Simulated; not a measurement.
Starting structure for Sn on the 1x1 (111) surface of fcc Pt, one in a 2x2 cell, started at the site 'bridge Pt-Pt (span 2.8 Å)'.

```xyz
17
Lattice="5.6144 0.0000 0.0000 -2.8072 4.8622 0.0000 0.0000 0.0000 26.0000" Properties=species:S:1:pos:R:3 pbc="T T T"
Pt     0.0000     1.6207     9.5649
Pt    -1.4036     4.0519     9.5649
Pt     2.8072     1.6207     9.5649
Pt     1.4036     4.0519     9.5649
Pt     1.4036     0.8104    11.8668
Pt     0.0000     3.2415    11.8668
Pt     4.2108     0.8104    11.8668
Pt     2.8072     3.2415    11.8668
Pt     0.0000     0.0000    14.1332
Pt    -1.4036     2.4311    14.1332
Pt     2.8072     0.0000    14.1332
Pt     1.4036     2.4311    14.1332
Pt     0.0000     1.6207    16.4351
Pt    -1.4036     4.0519    16.4351
Pt     2.8072     1.6207    16.4351
Pt     1.4036     4.0519    16.4351
Sn     0.7018     0.4052    18.8951
```

Method: PBE (plane waves to 420 eV, PAW).

Model: 17-atom slab, 6.9 Å thick at the start under the adsorbate (thin: gaps and levels are the slab's own), 6x6x1 mesh, Fermi-Dirac 0.1 eV, dipole correction, 8 atoms held, the rest relaxed; start symmetry kept, larger cells not searched; no spin, no spin-orbit, no U, no dispersion correction. Held atoms (counted from 1): 1, 2, 3, 4, 5, 6, 7, 8.

Task: Which atoms move most when this structure relaxes, how far, and what energy is gained?

Result: the energy falls by 0.61 eV. At the end it is bonded to 3 Pt. In PBE it is, or lies within 0.03 eV of, the lowest of the starts that converged. Moves over a fifth of the largest (Å, atoms counted from 1):

```
atom     Δx     Δy     Δz
----  -----  -----  -----
Sn17  -0.70  -0.40  -0.29
```

Path of the relaxation:

```csv
step,E − E_final (eV),largest force component (eV/Å)
1,0.608,2.308
3,0.177,0.391
4,0.168,0.023
6,0.168,0.036
7,0.135,0.202
9,0.017,0.087
10,0.001,0.015
12,0.000,0.004
```
